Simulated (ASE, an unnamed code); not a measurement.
A thermal frame of CuZn (CsCl type; fully ordered), cell Zn27Cu27, begun in the crystal structure [in the CHGNet run: it stayed crystalline; mean temperature 297 K (target 300 K); density 8.05 g/cm³, volume +4 % from the start crystal's], from MD with the machine-learned potential CHGNet 0.3.0 in ASE at 300 K. DFT level: PBE (plane waves, PAW; the unnamed code).

| Property | Value |
|---|---|
| plane-wave cutoff | 420 eV |
| k-points | one point, (1/4, 1/4, 1/4) |
| Fermi-Dirac width | 0.086 eV |
| spin | not polarised; no spin-orbit coupling |

A check of the k-sampling: on the last frame of the same run a denser mesh moved the PBE forces by 0.035 eV/Å rms, the static pressure by 0.46 GPa and the free energy by 35 meV/atom. CHGNet's forces on these frames are only 0.68 times the DFT ones, so the atoms are displaced more than DFT's own dynamics would at this temperature.

```
CELL_PARAMETERS angstrom
      8.95453     0.00000     0.00000
      0.00000     8.95453     0.00000
      0.00000     0.00000     8.95453
ATOMIC_POSITIONS crystal
  Zn 0.16857 0.19553 0.19005
  Cu 0.00045 0.02361 0.01305
  Zn 0.19526 0.16705 0.50347
  Cu 0.01066 0.99139 0.34364
  Zn 0.16305 0.14514 0.82940
  Cu 0.97607 0.02868 0.66566
  Zn 0.15527 0.53759 0.13594
  Cu 0.01286 0.36623 0.97036
  Zn 0.19905 0.51519 0.53168
  Cu 0.04484 0.37732 0.35589
  Zn 0.18401 0.54015 0.81165
  Cu 0.00489 0.31611 0.64469
  Zn 0.14526 0.82272 0.12584
  Cu 0.97072 0.67504 0.95760
  Zn 0.16992 0.86121 0.53141
  Cu 0.02132 0.69274 0.33085
  Zn 0.15098 0.83986 0.83393
  Cu 0.99276 0.68954 0.65520
  Zn 0.49755 0.23595 0.14518
  Cu 0.34373 0.01776 0.03411
  Zn 0.49071 0.18433 0.46734
  Cu 0.31374 0.98199 0.33225
  Zn 0.51194 0.17964 0.87668
  Cu 0.35735 0.00966 0.67974
  Zn 0.47389 0.51943 0.13710
  Cu 0.29186 0.34747 0.98733
  Zn 0.50355 0.51615 0.49541
  Cu 0.32638 0.37128 0.33624
  Zn 0.48543 0.50033 0.83962
  Cu 0.33555 0.33272 0.69428
  Zn 0.50495 0.83524 0.19020
  Cu 0.34993 0.69966 0.98358
  Zn 0.49802 0.86277 0.50144
  Cu 0.31225 0.67611 0.32702
  Zn 0.53497 0.86879 0.86859
  Cu 0.35413 0.70073 0.66597
  Zn 0.86232 0.23619 0.17525
  Cu 0.70961 0.03509 0.03033
  Zn 0.82476 0.20352 0.46585
  Cu 0.69008 0.03243 0.31174
  Zn 0.83070 0.19028 0.80754
  Cu 0.64136 0.03181 0.66512
  Zn 0.83791 0.53404 0.17189
  Cu 0.71431 0.36289 0.99436
  Zn 0.84151 0.50171 0.49533
  Cu 0.65823 0.36176 0.31998
  Zn 0.82543 0.48619 0.79271
  Cu 0.63297 0.33226 0.66546
  Zn 0.84358 0.82375 0.16596
  Cu 0.65993 0.65904 0.00263
  Zn 0.80310 0.84656 0.51120
  Cu 0.67388 0.67102 0.31838
  Zn 0.80206 0.86439 0.83588
  Cu 0.64810 0.67543 0.67489
```

Forces from the machine-learned potential CHGNet 0.3.0 on some atoms (eV/Å):

| atom | Fx Fy Fz |
|---|---|
| Zn1 | -0.144 -0.414 -0.244 |
| Cu4 | -0.226 0.184 -0.163 |
| Cu6 | 0.121 -0.695 -0.592 |
| Cu32 | -0.103 0.348 -0.145 |
| Zn37 | 0.438 -0.628 0.236 |
| Cu48 | 0.005 -0.034 -0.214 |

Task: Give the DFT forces on the same atoms (eV/Å).

Result: 
| atom | Fx Fy Fz |
|---|---|
| Zn1 | -0.176 -0.587 -0.445 |
| Cu4 | -0.286 0.209 -0.303 |
| Cu6 | 0.187 -0.882 -0.845 |
| Cu32 | -0.009 0.408 -0.026 |
| Zn37 | 0.531 -0.947 0.257 |
| Cu48 | 0.037 -0.058 -0.320 |
